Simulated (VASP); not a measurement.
**ZnS: stress against strain**

ZnS (zinc blende, F-43m, 19.492 Å³/atom and stress up to 0.27 GPa in the relaxed cell, cube axes along x, y and z) under an equal strain ε along x and y, with z held. r2SCAN in VASP (plane waves, PAW), 480 eV, 10×10×10 Γ-centred mesh, Gaussian smearing 0.05 eV; ions are relaxed, or left where forces stay under 0.02 eV/Å, within the symmetry of each cell. Stress is positive for a compressed cell.

Here s stands for strain and y for stress xx.

```csv
strain (%),stress xx (GPa)
-1.50,3.10
-1.00,2.08
-0.50,1.14
0.00,0.27
0.50,-0.56
1.00,-1.35
1.50,-2.12
3.00,?
```

Question: Fit y against s with a straight line, and predict the withheld value at s = 3.00.

Answer: Means: s 0, y 0.366. About the means, the sum of products is -12.110 and the sum of squares of s is 7.0000; the slope is their ratio. Least squares gives y = 0.366 - 1.7300·s. Residuals (row less fit): 0.139, -0.016, -0.091, -0.096, -0.061, 0.014, 0.109; standard error 0.103 (degrees of freedom: 5). The slope gives the elastic constants C11 + C12 = 173 ± 4 GPa (± standard error of the fit, which holds the terms cut off). At the withheld row, y = 0.366 - 1.7300 × 3.0 = -4.824 GPa. The calculation gives -4.28 GPa, 0.544 GPa above the prediction (7.4 % of the range of y in the table). The row lies outside the fitted rows, so this is an extrapolation. From the scatter of the fitted rows alone, a prediction at this place has a standard error of 0.160 GPa, so the miss is 3.4 times that.

A polynomial of degree 2 through the 12 other runs of the series gives -4.23 there, so most of the miss is curvature that the fit leaves out. Rows are the converged runs of the series near zero and its far end, less any whose ions stayed unrelaxed beside relaxed ones; series whose fitted rows scatter by over a few per cent of the range, as at a crossing or softening among them, aren't shown in this form. Most that stay on the fit to the last digits aren't either.
